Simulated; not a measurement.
The starting structures come from a database of crystals and need not be the phases stable at ambient conditions.

Tunnelling through a barrier is set by its complex band structure: the current falls as exp(−2κd) with the smallest κ.

Consider the following.

```
CELL_PARAMETERS angstrom
      4.25132     0.00000     0.00000
     -2.12566     3.68175     0.00000
      2.12566     1.22725     3.47119
ATOMIC_POSITIONS crystal
  Cs 0.00000 0.00000 0.00000
  F  0.00000 0.50000 0.50000
```

The cell is taken as given.

Transport runs along the normal of the first two printed cell vectors, the (111) plane of the conventional cell.

The gap is the functional's own. No spin-orbit coupling. Mid-gap values are those at the computed energy nearest the middle.

### Question
Give the band gap and the smallest decay constant κ at mid-gap that r2SCAN yields.

### Answer
Gap 6.14 eV on a 10×10×10 mesh; κ = 0.480 1/Å, at the zone centre.
